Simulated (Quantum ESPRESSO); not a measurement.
## Convergence series on NaI (Fm-3m, 2 atoms in the cell)

```yaml
crystal:
  lattice:
    - [0.00000, 3.23636, 3.23636]
    - [3.23636, 0.00000, 3.23636]
    - [3.23636, 3.23636, 0.00000]
  atoms:
    - { symbol: Na, position: [0.00000, 0.00000, 0.00000] }
    - { symbol: I, position: [0.50000, 0.50000, 0.50000] }
```

Computed with PBE, SSSP 1.1.2 efficiency (PBE) pseudopotentials (plane waves; Quantum ESPRESSO 7.5).

The starting cell comes from a database of computed structures (which also holds hypothetical and non-ambient phases and stackings), without a prior relaxation at this level. Its lattice was rescaled by a random factor within 2.5 % of one. Spin-orbit coupling is off.

Held fixed: ecutwfc = 40 Ry; ecutrho = 320 Ry; occupations = smearing; smearing = gauss; degauss = 0.00147 Ry; potentials = {Na: na_pbe_v1.5.uspp.F.UPF, I: I.pbe-n-kjpaw_psl.0.2.UPF}; conv_thr = 1e-10 Ry; mixing_beta = 0.7.

One setting was refined from run 1 to run 9; energies are per atom, relative to the last run.

```csv
run,ΔF (meV/atom),pressure (GPa),gap on the mesh (eV),k-points,plane waves
1,2700.7,20.68,–,1,1917
2,212.0,2.77,3.570,3,1964
3,22.0,0.79,3.628,4,1980
4,2.9,0.51,3.637,8,1964
5,0.44,0.47,3.639,10,1980
6,0.07,0.46,3.639,16,1980
7,0.00,0.45,3.639,35,1980
8,0.00,0.45,3.639,47,1980
9,0.00,0.45,3.639,165,1980
```

**Question.** The k-point mesh was swept, and the table counts the symmetry-reduced k-points. Which unshifted n × n × n meshes give these counts?

**Answer.** K_POINTS, over automatic 1 1 1 0 0 0, automatic 2 2 2 0 0 0, automatic 3 3 3 0 0 0, automatic 4 4 4 0 0 0, automatic 5 5 5 0 0 0, automatic 6 6 6 0 0 0, automatic 9 9 9 0 0 0, automatic 10 10 10 0 0 0, automatic 17 17 17 0 0 0.

Left out of this page: 4 runs of the series failed or unconverged.
